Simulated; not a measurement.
We look at the surface energy of the Be(0001) slab, the mean of its two faces. Reaction: 16 Be (hcp) → cell A.

Cell A: a slab of Be (hcp, P6₃/mmc) cut along (0001), 16 atoms, hexagonal cell of 2.26 Å (4.4 Å²), symmetry P-3m1, 26.9 Å thick under 16 Å of vacuum, in-plane vectors held at the crystal's; planes from bottom to top: Be × 16; all atoms within 0.5 Å of the crystal's sites, so no reconstruction; spin state with PBE: run without spin, k-point mesh 23×23×1.
```yaml
crystal:
  lattice:
    - [2.26391, 0.00000, 0.00000]
    - [1.13195, 1.96060, 0.00000]
    - [0.00000, 0.00000, 42.53078]
  atoms:
    - { symbol: Be, position: [0.66667, 0.66667, 0.18397] }
    - { symbol: Be, position: [0.00000, 0.00000, 0.22702] }
    - { symbol: Be, position: [0.66667, 0.66667, 0.26933] }
    - { symbol: Be, position: [0.00000, 0.00000, 0.31144] }
    - { symbol: Be, position: [0.66667, 0.66667, 0.35337] }
    - { symbol: Be, position: [0.00000, 0.00000, 0.39528] }
    - { symbol: Be, position: [0.66667, 0.66667, 0.43717] }
    - { symbol: Be, position: [0.00000, 0.00000, 0.47906] }
    - { symbol: Be, position: [0.66667, 0.66667, 0.52094] }
    - { symbol: Be, position: [0.00000, 0.00000, 0.56283] }
    - { symbol: Be, position: [0.66667, 0.66667, 0.60472] }
    - { symbol: Be, position: [0.00000, 0.00000, 0.64663] }
    - { symbol: Be, position: [0.66667, 0.66667, 0.68856] }
    - { symbol: Be, position: [0.00000, 0.00000, 0.73067] }
    - { symbol: Be, position: [0.66667, 0.66667, 0.77298] }
    - { symbol: Be, position: [0.00000, 0.00000, 0.81603] }
```

Reference: Be (hcp, P6₃/mmc), 2 atoms in the cell, a perfect crystal on lattice vectors that match the other cells', k-point mesh 23×23×13 on the run's own vectors.

All numbers come from an electronic-structure code, plane waves with PAW, its PAW set soft_1, cutoff 420 eV. The structures are at rest with PBE, within the held lattices. Neutral cells; Fermi-Dirac smearing of at most 0.10 eV in the solids, energies taken to zero width. A dispersion term (D3(BJ), or D4 for r2SCAN) was computed beside these levels and is taken off wherever the name lacks it. Nuclei at rest; no vibrational terms. Cells are local rest points, mostly with their start's symmetry. Values are for these cell sizes.

Give the value at the level PBE.

1.79 J/m², for 16 Be (hcp) → cell A.
